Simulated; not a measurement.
Cell and atoms of amorphous silicon oxynitride (Si30N38O3): The frame is taken from the quench, at a set temperature of 300 K (mean kinetic temperature of the stretch 328 K), run with the CHGNet potential and a short-range wall. O and N atoms were pushed apart under 1.9 Å during the dynamics, to hinder bonds among them. The volume is set by the preparation, not predicted. It is a model cell: composition and starting density were chosen by hand, and all elements were melted together. The stretch lasted under a few ps.

```
N38O3Si30
1.0
    9.30772     0.00000     0.00000
    0.00000     9.30772     0.00000
    0.00000     0.00000     9.30772
Si N O
30 38 3
Cartesian
  0.13786   5.14930   2.13383
  6.72190   1.27602   0.48970
  2.16436   8.56174   8.71863
  9.01886   2.95178   0.71720
  7.81017   5.17867   4.53250
  2.10989   3.40054   1.83101
  3.56202   5.16115   3.89825
  5.61014   3.36362   5.10386
  2.84218   5.94544   0.82400
  8.09827   7.14822   6.90572
  8.24437   8.30081   0.36059
  1.71788   7.39518   5.70599
  3.81602   0.91081   1.52972
  5.23341   8.32770   3.74870
  0.48176   7.45480   2.90328
  0.92637   5.03816   5.81420
  2.90796   2.79186   5.82796
  8.52254   2.33134   5.36371
  6.91256   5.73359   0.15428
  4.84737   5.10085   7.81943
  5.15521   7.86249   1.09503
  6.56262   0.27317   5.49122
  5.56958   6.16672   5.66670
  8.02383   0.57135   2.91728
  8.84142   0.65013   7.63046
  0.90795   0.72142   4.88774
  6.90942   3.75417   2.15017
  4.23052   8.31930   6.82276
  4.09573   1.42393   8.45498
  2.40353   3.65359   8.15245
  1.19248   8.34430   4.35071
  8.78561   8.64525   2.07932
  1.36499   3.20203   0.16999
  4.82824   6.71355   7.04234
  4.98919   8.89077   5.38382
  7.69676   8.87885   6.67781
  0.54150   3.57716   2.43922
  2.55045   8.33413   6.97343
  8.09069   4.60125   1.01114
  7.30901   2.00425   2.05239
  6.00657   4.48387   8.80544
  8.98035   1.38687   4.01219
  1.08975   6.43358   1.46261
  7.89996   6.89719   8.64037
  3.94965   3.53411   4.59118
  3.14242   4.81917   2.23048
  6.75170   2.03099   5.53361
  5.44097   4.55333   6.23063
  8.87868   4.07437   5.30883
  5.94829   6.44446   1.41188
  8.85141   6.07390   3.49119
  6.84736   9.11151   3.86390
  2.87587   0.65076   0.05534
  3.28805   4.95829   8.74838
  3.64823   2.64562   7.42328
  6.64393   8.90786   0.57532
  0.39303   6.59733   6.46674
  4.81193   6.49464   4.12513
  3.41592   7.45246   0.29908
  0.31347   1.46785   6.44315
  0.36811   8.89272   8.74040
  2.17679   5.88587   4.85450
  7.24591   6.30292   5.63106
  5.05232   1.79494   0.57127
  1.77063   3.82314   6.60078
  6.55790   4.28018   3.76174
  8.04263   1.83397   8.84533
  4.44037   8.86543   2.33262
  4.84739   0.22608   7.68674
  2.85829   1.96888   2.25450
  2.33615   1.49810   5.01125
```

All values below come from PBE, scalar-relativistic without spin-orbit coupling (plane waves to 420 eV, PAW). Sampling: the zone centre alone; Fermi-Dirac width 0.02 eV; no spin polarisation.

### Question
What static pressure (without the ions' kinetic part) does the frame have on this sampling and cutoff?

### Answer
1.78 GPa

### Question
Which atoms bear the largest forces, and how large is the r.m.s. force component?

### Answer
Si18 (3.15 eV/Å along [-0.45, 0.86, 0.23]), Si26 (2.85 eV/Å along [0.74, -0.61, 0.26]), N32 (2.71 eV/Å along [0.59, -0.49, -0.63]), N34 (2.65 eV/Å along [-0.22, 0.68, 0.70]), Si2 (2.49 eV/Å along [-0.74, 0.57, 0.36]), N63 (2.44 eV/Å along [-0.06, 0.81, 0.59]), Si25 (2.30 eV/Å along [-0.70, -0.31, 0.64]), Si1 (2.29 eV/Å along [-0.62, 0.78, 0.05]). The r.m.s. component is 0.89 eV/Å.
